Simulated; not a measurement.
**Question.** Name crystals whose Seebeck coefficient, p-type 1e19 cm⁻³ lies between 210 and 330 μV/K and whose hole conductivity mass lies between 0.29 and 0.45 mₑ, by PBEsol, rigid bands.

**Answer.** Many crystals can fit; among those computed here:
- Si (Fd-3m): 319 μV/K, 0.32 mₑ
- Ca3PN (Pm-3m): 253 μV/K, 0.38 mₑ
- BP (F-43m): 328 μV/K, 0.39 mₑ
- CaZn₂P₂ (P-3m1): 265 μV/K, 0.36 mₑ

Masses are for dilute carriers at 300 K, harmonic means over directions unless an axis is named. Seebeck coefficients are for the stated density at 300 K, with one relaxation time for all states and whether or not that doping can be reached. Spin-orbit coupling is left out.

Formula and space group known from diffraction (Crystallography Open Database), not checked to be the room-temperature form: Ca3PN (Pm-3m), CaZn2P2 (P-3m1).
